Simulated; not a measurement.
(InAs)n/(CdS)m (10-10) superlattices, wurtzite type

Atoms and period relaxed at a fixed in-plane lattice; gaps on the mesh and listed points alone, so the 0.02 eV of 5/1 is no sure gap: its bands can cross between these points. Materials are held in the type named, stable or not.

These are PBE (plane waves to 420 eV, PAW) values and carry that method's errors. No spin–orbit coupling; PBE gaps are too small against experiment, and PBE closes that of InAs itself, so 0.00 here doesn't show that the real superlattice is a metal.

| n/m | in-plane lattice | period (Å) | PBE gap (eV) |
|---|---|---|---|
| (1) 4/4 | CdS | 30.21 | 0.00 |
| (2) 7/3 | CdS | 38.31 | 0.00 |
| (3) 9/1 | CdS | 38.84 | 0.00 |
| (4) 1/3 | InAs | 14.24 | 0.13 |
| (5) 4/4 | InAs | 29.08 | 0.00 |
| (6) 5/1 | InAs | ? | 0.02 |

Some entries are withheld; supply them.


- (6) 5/1, period (Å): 22.40
